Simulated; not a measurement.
ZrN: point defects

Take a 24-atom supercell of ZrN in the rock salt structure (space group Fm-3m, No. 225) at its relaxed geometry as the base.

```xyz
24
Lattice="0.0000 4.5523 4.5523 4.5523 -4.5523 4.5523 4.5523 4.5523 0.0000" Properties=species:S:1:pos:R:3 pbc="T T T"
N      0.0000     0.0000     0.0000
N      2.2761     2.2761     0.0000
N      2.2761     0.0000     2.2761
N      4.5523     2.2761     2.2761
N      4.5523     0.0000     4.5523
N      6.8284     2.2761     4.5523
N      0.0000     2.2761     2.2761
N      2.2761     4.5523     2.2761
N      2.2761     2.2761     4.5523
N      4.5523     4.5523     4.5523
N      4.5523     2.2761     6.8284
N      6.8284     4.5523     6.8284
Zr     2.2761     2.2761     2.2761
Zr     4.5523     4.5523     2.2761
Zr     4.5523     2.2761     4.5523
Zr     2.2761     0.0000     4.5523
Zr     6.8284     2.2761     6.8284
Zr     4.5523     0.0000     6.8284
Zr     2.2761     4.5523     4.5523
Zr     4.5523     6.8284     4.5523
Zr     4.5523     4.5523     6.8284
Zr     2.2761     2.2761     6.8284
Zr     6.8284     0.0000     4.5523
Zr     4.5523    -2.2761     4.5523
```

One neutral defect a cell, atoms relaxed at fixed cell.

All numbers come from PBEsol/PAW, no spin-orbit coupling.

```json
[
 {"change": "perfect supercell", "pressure": "0.0 GPa", "largest displacement of a host atom from its site in the perfect cell": "–"},
 {"change": "N interstitial (started 1.97 Å from the nearest host atom), symmetric start", "pressure": "10.7 GPa", "largest displacement of a host atom from its site in the perfect cell": "0.29 Å"},
 {"change": "H interstitial (started 1.97 Å from the nearest host atom), symmetric start", "pressure": "2.5 GPa", "largest displacement of a host atom from its site in the perfect cell": "0.11 Å"},
 {"change": "P on a N site, symmetric start", "pressure": "11.3 GPa", "largest displacement of a host atom from its site in the perfect cell": "0.13 Å"},
 {"change": "Mo on a Zr site", "pressure": "(withheld)", "largest displacement of a host atom from its site in the perfect cell": "(withheld)"},
 {"change": "Li interstitial (started 1.61 Å from the nearest host atom), symmetric start", "pressure": "9.3 GPa", "largest displacement of a host atom from its site in the perfect cell": "0.39 Å"}
]
```

Complete the table.


- Mo on a Zr site, pressure: -3.9 GPa
- Mo on a Zr site, largest displacement of a host atom from its site in the perfect cell: 0.04 Å

In so small a cell the defect repeats every few ångströms: this is an ordered compound, not a dilute defect. Defects with a symmetric start kept the site's symmetry and may sit on a saddle; the others started slightly shaken. The final runs are not spin-polarised. An odd electron count without spin: Zr12N13, Zr12HN12 and LiZr12N12.
